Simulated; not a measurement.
Response to strain in TiB2

The parent structure is TiB₂ (space group P6/mmm, No. 191; relaxed with 0.1 eV smearing).

```yaml
crystal:
  lattice:
    - [3.03238, 0.00000, 0.00000]
    - [-1.51619, 2.62612, 0.00000]
    - [0.00000, 0.00000, 3.22383]
  atoms:
    - { symbol: Ti, position: [0.00000, 0.00000, 0.00000] }
    - { symbol: B, position: [0.66667, 0.33333, 0.50000] }
    - { symbol: B, position: [0.33333, 0.66667, 0.50000] }
```

Cartesian axes are those of the cell as printed.

Strains are applied to the cell and any free atomic positions relax.

Calculations: PBE (plane waves to 420 eV, PAW, scalar-relativistic without spin-orbit coupling).

Candidates:
(a) uniaxial strain ε_xx = +1.00 %
(b) uniaxial strain ε_xx = +1.50 %
(c) uniaxial strain ε_xx = −3.00 %

Notes on the quantities. energy relative to the base: free energy F.

### Question
Order them by energy relative to the base, lowest first.

### Answer
(a) uniaxial strain ε_xx = +1.00 % (+1.7 meV/atom), (b) uniaxial strain ε_xx = +1.50 % (+3.8 meV/atom), (c) uniaxial strain ε_xx = −3.00 % (+17 meV/atom)

No phonon test of stability was made. All final runs are without spin polarisation.

The program is a quantum-chemistry and plane-wave code.
